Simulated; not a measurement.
```yaml
crystal:
  lattice:
    - [3.94452, 3.94431, 0.00130]
    - [-3.94426, 3.94438, -0.00304]
    - [0.00408, -0.00245, 8.64920]
  atoms:
    - { symbol: K, position: [0.99913, 0.99631, 0.01149] }
    - { symbol: Li, position: [0.99924, 0.99609, 0.63721] }
    - { symbol: Li, position: [0.49920, 0.49611, 0.13720] }
    - { symbol: K, position: [0.49911, 0.49632, 0.51149] }
    - { symbol: Nb, position: [0.49909, 0.99630, 0.26454] }
    - { symbol: Nb, position: [0.49915, 0.99641, 0.76454] }
    - { symbol: Nb, position: [0.99913, 0.49641, 0.26454] }
    - { symbol: Nb, position: [0.99910, 0.49629, 0.76454] }
    - { symbol: O, position: [0.49912, 0.99677, 0.97171] }
    - { symbol: O, position: [0.49895, 0.99633, 0.47172] }
    - { symbol: O, position: [0.99897, 0.49633, 0.97171] }
    - { symbol: O, position: [0.99912, 0.49677, 0.47171] }
    - { symbol: O, position: [0.25669, 0.73880, 0.22494] }
    - { symbol: O, position: [0.24151, 0.75398, 0.72517] }
    - { symbol: O, position: [0.74150, 0.25399, 0.22517] }
    - { symbol: O, position: [0.75667, 0.23882, 0.72494] }
    - { symbol: O, position: [0.25667, 0.25397, 0.22511] }
    - { symbol: O, position: [0.24150, 0.23879, 0.72500] }
    - { symbol: O, position: [0.74152, 0.73881, 0.22500] }
    - { symbol: O, position: [0.75669, 0.75399, 0.72511] }
```

Computed with PBE (plane waves to 420 eV, PAW). Spin–orbit coupling is left out; the runs are not spin-polarised; PBE gaps are too small against experiment. Its k-point mesh 4×4×3, Fermi–Dirac width 0.01 eV.

Give the composition and order of this alloy cell, and its volume, bond lengths and gap.

A 20-atom cell of (K,Li)NbO3 started in the perovskite structure, site fractions K 0.500, Li 0.500, short-range order -1.00 among the nearest mixed sites of the first mixed sublattice (0 is random, a negative value favours unlike neighbours), space group Cm at the end.
The volume per atom is 13.46 Å³ and the K–O bonds (within 1.22 times the sum of covalent radii) is 2.895 Å on average, from 2.746 to 3.132 (24). The Nb–O bonds (within 1.22 times the sum of covalent radii) is 2.056 Å on average, from 1.792 to 2.533 (24). The K–Nb bonds (within 1.22 times the sum of covalent radii) is 3.529 Å on average, from 3.511 to 3.547 (16), the Li–Nb bonds (within 1.22 times the sum of covalent radii) is 2.999 Å on average, from 2.999 to 2.999 (8) and the PBE gap over the mesh and listed points off it is 1.92 eV.
